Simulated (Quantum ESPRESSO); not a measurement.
# Parameter sweep on HfF4 (C2/c, 30 atoms in the cell)

```xyz
30
Lattice="5.8389 -4.9256 0.0000 5.8389 4.9256 0.0000 -4.5004 0.0000 6.1626" Properties=species:S:1:pos:R:3 pbc="T T T"
Hf     2.4636    -2.8162     4.6220
Hf     4.7138     2.8162     1.5407
Hf     4.4880     0.7025     5.1367
Hf     2.6893    -0.7025     1.0259
Hf     0.4391     0.7025     4.1072
Hf     6.7382    -0.7025     2.0554
F      5.5888    -0.2913     3.7385
F      1.5886     0.2913     2.4241
F     -0.6616    -0.2913     5.5054
F      7.8389     0.2913     0.6572
F      2.6528    -2.0460     2.6171
F      4.5245     2.0460     3.5455
F      6.7747    -2.0460     0.4642
F      0.4027     2.0460     5.6984
F      4.7138    -1.0511     1.5407
F      2.4636     1.0511     4.6220
F      5.9505     1.1893     1.7446
F      1.2268    -1.1893     4.4180
F      3.4770     1.1893     1.3367
F      3.7004    -1.1893     4.8259
F      6.6023     3.4151     0.9219
F      0.5750    -3.4151     5.2407
F      2.8252     3.4151     2.1594
F      4.3521    -3.4151     4.0032
F      2.9194    -2.4628     0.0000
F      0.6693     2.4628     3.0813
F     10.1098    -0.5325     0.2731
F     -2.9324     0.5325     5.8895
F     -0.6823    -0.5325     2.8082
F      7.8596     0.5325     3.3544
```

Base run A: LDA (PZ), GBRV 1.5 ultrasoft (LDA) pseudopotentials (Quantum ESPRESSO), self-consistent single point.

Its settings: ecutwfc = 40 Ry; ecutrho = 320 Ry; occupations = fixed; potentials = {Hf: hf_lda_v1.uspp.F.UPF, F: f_lda_v1.4.uspp.F.UPF}; K_POINTS = automatic 2 2 3 1 1 1; nbnd = 128; conv_thr = 1e-10 Ry; mixing_beta = 0.3.

The starting cell comes from a database of computed structures (which also holds hypothetical and non-ambient phases and stackings), without a prior relaxation at this level. Spin-orbit coupling is off. In the base run, with a pressure of about -6 GPa the cell is away from its equilibrium volume at this level. The shifted mesh does not hold Γ, so a gap read on it misses any band edge there.

Runs:
- B: ecutwfc: 40 Ry → 60 Ry; ecutrho: 320 Ry → 480 Ry; pseudopotentials: {Hf: hf_lda_v1.uspp.F.UPF, F: f_lda_v1.4.uspp.F.UPF} → {Hf: Hf-sp.oncvpsp.upf, F: f_pbe_v1.4.uspp.F.UPF}; input_dft: default → pbesol [PBEsol]
- C: ecutwfc: 40 Ry → 60 Ry; ecutrho: 320 Ry → 480 Ry; pseudopotentials: {Hf: hf_lda_v1.uspp.F.UPF, F: f_lda_v1.4.uspp.F.UPF} → {Hf: Hf-sp.oncvpsp.upf, F: f_pbe_v1.4.uspp.F.UPF}; input_dft: default → blyp [BLYP]
- D: ecutwfc: 40 Ry → 60 Ry; ecutrho: 320 Ry → 480 Ry; pseudopotentials: {Hf: hf_lda_v1.uspp.F.UPF, F: f_lda_v1.4.uspp.F.UPF} → {Hf: Hf-sp.oncvpsp.upf, F: f_pbe_v1.4.uspp.F.UPF}; input_dft: default → wc [Wu-Cohen GGA]

```csv
run,pressure (GPa),largest force (eV/Å),gap on the mesh (eV)
A,-5.53,0.101,5.583
B,2.18,0.055,(withheld)
C,(withheld),0.201,5.837
D,2.37,0.059,5.731
```

### Question
Fill in the missing entries.

### Answer

- B, gap on the mesh (eV): 5.704
- C, pressure (GPa): 11.10

Left out of this page: 3 runs of the series held back from this collection.
